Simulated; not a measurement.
# Pressure series in MoN

Start from MoN in the rock salt structure (space group Fm-3m, No. 225; a model cell, its experimental status unchecked).

```
CELL_PARAMETERS angstrom
      0.00000     2.16786     2.16786
      2.16786     0.00000     2.16786
      2.16786     2.16786     0.00000
ATOMIC_POSITIONS crystal
  N  0.00000 0.00000 0.00000
  Mo 0.50000 0.50000 0.50000
```

Cell and atoms are relaxed at each pressure.

All numbers come from PBE, no spin-orbit coupling.

```csv
P (GPa),V (Å³/atom)
-1.99,10.251
-0.99,10.219
0.30,10.179
0.69,10.167
1.49,10.142
3.00,10.097
5.00,10.039
7.50,9.968
10.00,9.900
```

Problem. Fit a third-order Birch–Murnaghan equation of state.

Solution. Least squares on P(V) = (3B₀/2)[(V₀/V)^(7/3) − (V₀/V)^(5/3)]·[1 + (3/4)(B₀′ − 4)((V₀/V)^(2/3) − 1)] gives V₀ = 10.19 Å³/atom, B₀ = 327 GPa and B₀′ = 4.5.

Load acts through the strain it causes; cell and atoms are relaxed under it. Whether these cells are dynamically stable was not tested. Competing high-pressure phases were not computed. All final runs are without spin polarisation. An odd electron count without spin: MoN.
